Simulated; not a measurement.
CO on the 1x1 (111) surface of fcc Pt, one in a 2x2 cell, energies for each (27.3 Å²). Energies are against CO(g), without zero-point or thermal terms; each row is named by its start.

These are PBE with D3(BJ) dispersion (plane waves to 420 eV, PAW) values and carry that method's errors. Experiment finds CO on the top site of Pt(111) at low coverage; PBE wrongly favours the bridge and hollow sites. The order of bridge and hollow, 0.02 eV apart, isn't settled on one thin slab and one k-mesh.

Slab: 16 Pt atoms (18 atoms with the CO), 6.9 Å thick at the start under the adsorbate (thin: gaps and levels are the slab's own); k 6x6x1, smearing 0.1 eV, dipole-corrected; 8 atoms held, the rest relaxed; each run with such symmetry as its start has; no spin, no spin-orbit, no U.

A negative adsorption energy means that the adsorbate is more stable on the surface than in its reference. Heights count from the host atoms within 0.3 Å of the top one.

```tsv
starting site	E_ads (eV)	height (Å)	nearest host atom (Å)	bonded to	Δ work function (eV)	lateral drift (Å)
top Pt	-1.89	1.99	Pt 1.84	Pt	-0.22	0.0
hollow Pt-Pt-Pt over Pt at depth 2.3 Å	-1.94	1.36	Pt 2.11	3 Pt	0.82	0.0
hollow Pt-Pt-Pt over Pt at depth 4.6 Å	-1.95	1.36	Pt 2.11	3 Pt	0.82	0.0
bridge Pt-Pt (span 2.8 Å)	-1.97	1.52	Pt 2.02	2 Pt	0.67	0.1
```
